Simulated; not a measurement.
## What strain tensor (xx, yy, zz, yz, xz, xy) = (−0.68, −0.92, −1.06, +0.22, −1.58, +0.27) % does to PbTe

The reference is PbTe in the rock salt structure (space group Fm-3m, No. 225; a = 6.570 Å). Axes: x, y, z lie along the cube axes.

It is then changed as follows: strain tensor (xx, yy, zz, yz, xz, xy) = (−0.68, −0.92, −1.06, +0.22, −1.58, +0.27) %, atoms relaxed at fixed cell.

Computed with DFT with PBE, PAW potentials and a 420 eV plane-wave cutoff, scalar-relativistic without spin-orbit coupling. Settings: 9×9×9 k-points, 0.05 eV Fermi–Dirac smearing.

```csv
quantity,base,changed,shift
volume per atom,35.44 Å³,34.50 Å³,-0.94 Å³
shortest interatomic distance,6.207 bohr,6.142 bohr,-0.065 bohr
energy relative to the base (free energy F),0 meV/atom,+4.8 meV/atom,+4.8 meV/atom
"pressure (mean of the normal stresses, compression positive)",-0.01 GPa,1.09 GPa,+1.10 GPa
band gap,0.83 eV,0.60 eV,-0.23 eV
gap character,–,"indirect, X → R",–
smallest direct gap,0.83 eV,0.75 eV,-0.08 eV
"valley order (the lowest conduction-band minima on the path, energy above the VBM, named in the base's zone)","L along ⟨111⟩ 0.83 eV; a point along ⟨110⟩, about 0.5 Å⁻¹ from Γ 1.36 eV; a point along ⟨100⟩, about 0.3 Å⁻¹ from Γ 1.81 eV",L along [1-11] 0.60 eV; L along [111] 0.64 eV; L along [1-1-1] 0.76 eV; L along [11-1] 0.77 eV,–
"stress (xx, yy, zz, yz, xz, xy; compression positive)",–,"(0.86, 1.11, 1.29, -0.06, 0.45, -0.07) GPa",–
```

Final structure:

```xyz
2
Lattice="-0.0429 3.2618 3.2572 3.2108 0.0161 3.1983 3.2714 3.2635 -0.0445" Properties=species:S:1:pos:R:3 pbc="T T T"
Te     0.0000     0.0000     0.0000
Pb     3.2196     3.2707     3.2055
```

Spin-orbit coupling, missing from the scalar runs, can matter with Pb and Te. Whether these cells are dynamically stable was not tested. Labels are those of the standard path for the cell's own space group.
